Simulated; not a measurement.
How a calculation on a (001) slab of AlCr2C (cut from a parent of space group no. 194; 8 atoms in the cell) responds to its settings

```
AlCr2C
1.0
    2.82510     0.00000     0.00000
   -1.41255     2.44661     0.00000
    0.00000     0.00000    21.52950
Al Cr C
2 4 2
Direct
  0.67282   0.37675   0.33334
  0.34842   0.64940   0.62660
  0.33361   0.67222   0.41923
  0.65978   0.33675   0.52452
  0.62616   0.30349   0.71691
  0.34664   0.64724   0.22647
  0.99306   0.01261   0.47542
  0.01951   0.00154   0.77102
```

Base run A: PBE run with an electronic-structure code, self-consistent single point.

Its settings: kpoints.mp_grid.grid = 9 9 1; hamiltonian.xc = pbe; hamiltonian.pseudopotentials = {kind: paw} (the program's default PAW files); scf.occupations.method = cold; scf.occupations.width = 0.136 eV; efield.axis = 3; efield.dipole_correction = true.

The starting cell comes from a database of computed structures (which also holds hypothetical and non-ambient phases and stackings), without a prior relaxation at this level. The slab is cut from that crystal, and its faces are unrelaxed. Its atoms were displaced at random. Spin polarisation is off. In the base run, forces exceed 1 eV/Å.

```json
[
 {"run": "A", "change": "base", "largest force (eV/Å)": "4.181", "valence electrons": "70"},
 {"run": "B", "change": "hamiltonian.pseudopotentials: {kind: paw} (the program's default PAW files) → {kind: paw, source: dft}", "largest force (eV/Å)": "4.178", "valence electrons": "86"},
 {"run": "C", "change": "hamiltonian.pseudopotentials: {kind: paw} (the program's default PAW files) → {kind: paw, level: accurate}", "largest force (eV/Å)": "4.177", "valence electrons": "86"},
 {"run": "D", "change": "hamiltonian.pseudopotentials: {kind: paw} (the program's default PAW files) → {kind: nc, source: dft}", "largest force (eV/Å)": "4.201", "valence electrons": "70"}
]
```

Run D against A: The largest force goes from 4.181 to 4.201 eV/Å.

Run B against A: The largest force hardly changes (4.181 to 4.178 eV/Å).

Keys are those of the program.
